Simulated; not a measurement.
Si2W, cell Si36W18, first heated far above this temperature, then brought to it, below the measured melting point of 2433 K (tabulated, unchecked) (supercooled) [in the run: it was liquid; mean temperature 2191 K (target 2190 K)]; MD at a mean temperature of 2191 K and a mean pressure of -1.1 GPa, 4.1 ps sampled (in preparation the cell's shape was held), k-points: 2x2x2 mesh shifted by half a step, no spin polarisation or spin-orbit coupling.

Prepared at the same level. Angles are taken at the middle atom, between neighbours out to the first minimum of each pair's g(r) (Si-Si 3.62 Å, Si-W 3.5 Å, W-W 3.9 Å). Atoms moved only 2.8 Å² (mean square) in the hot stage, so mixing may be incomplete. The cell wasn't fully relaxed to the target pressure: the run's mean is -1.1 GPa. On the run's last frame a denser k-mesh moved the forces by 0.021 eV/Å rms, the static pressure by -0.01 GPa and the free energy by 0 meV/atom, which is about how far such values are converged. Warnings of the run: stress scf threshold loose, symmetry auto disabled.

Estimate the Si-Si-W angle; first peak of g(W-W); Si-W-W angle that PBE returns for this input.


The Si-Si-W angle is mean 95°, spread 35°, most frequent near 56°, the first peak of g(W-W) is 2.89 Å, height 2.1 and the Si-W-W angle comes out as mean 94°, spread 36°, most frequent near 52°.
